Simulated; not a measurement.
SnO2, response to strain

Start from SnO2 in the rutile structure (space group P4_2/mnm, No. 136; a = 4.8276 Å, c = 3.2381 Å). Axes: x, y, z lie along a, b, c of the conventional cell.

Strains are applied to the cell and any free atomic positions relax.

Calculations: unnamed code, PBE, PAW, cutoff 420 eV, without spin-orbit coupling.

| uniaxial strain ε_xx (%) | band gap (eV) |
|---|---|
| 0 | 0.68 |
| 0.6 | 0.63 |
| 1.2 | ? |
| 1.8 | 0.54 |
| 2.4 | 0.50 |
| 3 | 0.47 |

Q: Fit E_g = E₀ + Dε (ε in %) to the rows shown and predict the withheld row.

A: Least squares on the printed values gives E₀ = 0.67 eV, D = -70.9 meV per % of strain (largest residual 0.01 eV); this predicts 0.59 eV, and the run gives 0.58 eV, in agreement.

No phonon test of stability was made.
